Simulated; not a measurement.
A computed series for Mg2Si: pressure series

The parent structure is Mg2Si (space group Fm-3m, No. 225).

```
CELL_PARAMETERS angstrom
      0.00000     3.16984     3.16984
      3.16984     0.00000     3.16984
      3.16984     3.16984     0.00000
ATOMIC_POSITIONS crystal
  Si 0.00000 0.00000 0.00000
  Mg 0.25000 0.25000 0.25000
  Mg 0.75000 0.75000 0.75000
```

Cell and atoms are relaxed at each pressure.

Level of theory: r2SCAN (PAW; 500 eV plane waves; scalar-relativistic without spin-orbit coupling), earlier PAW set.

Notes on the quantities. enthalpy: H = E + PV relative to the base's energy.

| case | enthalpy | density | band gap |
|---|---|---|---|
| base | – | 2.00 g/cm³ | 0.45 eV |
| pressure −2 GPa | -0.27 eV/atom | 1.93 g/cm³ | 0.49 eV |
| pressure −1 GPa | -0.13 eV/atom | (withheld) | 0.47 eV |
| pressure 3 GPa | +0.39 eV/atom | 2.10 g/cm³ | 0.40 eV |
| pressure 7 GPa | +0.88 eV/atom | 2.21 g/cm³ | (withheld) |
| pressure 15 GPa | +1.80 eV/atom | (withheld) | (withheld) |
| pressure 30 GPa | +3.37 eV/atom | 2.68 g/cm³ | zero |
| pressure 50 GPa | +5.24 eV/atom | 2.98 g/cm³ | zero |
| pressure 75 GPa | +7.35 eV/atom | 3.28 g/cm³ | zero |
| pressure 100 GPa | +9.29 eV/atom | 3.54 g/cm³ | zero |

**Question.** Fill in the withheld entries from the trend.

**Answer.** 
- pressure −1 GPa, density: 1.96 g/cm³
- pressure 7 GPa, band gap: 0.33 eV
- pressure 15 GPa, density: 2.40 g/cm³
- pressure 15 GPa, band gap: 0.21 eV

A case with no gap was solved on a k-mesh chosen for an insulator, which is coarse for it. Load acts through the strain it causes; cell and atoms are relaxed under it. No phonon test of stability was made. Competing high-pressure phases were not computed. The final runs are not spin-polarised. Gaps under 0.05 eV, about the width of the smearing, are given as zero. The zero or small gap of Mg2Si under pressure 15 GPa, Mg2Si under pressure 30 GPa and Mg2Si under pressure 50 GPa can change with the level of theory.
